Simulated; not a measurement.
For MgSe (F-43m, No. 216; start mp-13031; another space group than a measured phase of this formula), PBEsol (plane waves, PAW) gives:

| Item | Result |
|---|---|
| lattice parameter a | 5.937 Å |
| band gap at the PBEsol cell | 2.52 eV |

Task: What does HSE06 (plane waves, PAW) give for the same quantities?

Result: 
- lattice constant a: 5.953 Å (rises by 0.3 %)
- band gap at the PBEsol cell: 3.64 eV (grows by 1.12 eV)

Changes are worked out from the printed values.

Unless a cell is named, each level is at its own relaxed cell (PBEsol 26.16, HSE06 26.38 Å³/atom).

Levels without +SOC have no spin–orbit coupling; where heavier elements are present it shifts gaps, mostly down, and can invert bands. Density-functional gaps are differences of (generalised) Kohn–Sham levels.

Caveats: the relaxation could not lower the start's symmetry, so the cell can be a saddle point above a distorted one (PBEsol, HSE06). The program's density-functional and Hartree–Fock values are scalar-relativistic unless marked +SOC, with PAW data made under PBE.

A start named mp-… is a Materials Project structure, which can be a computed phase never made.
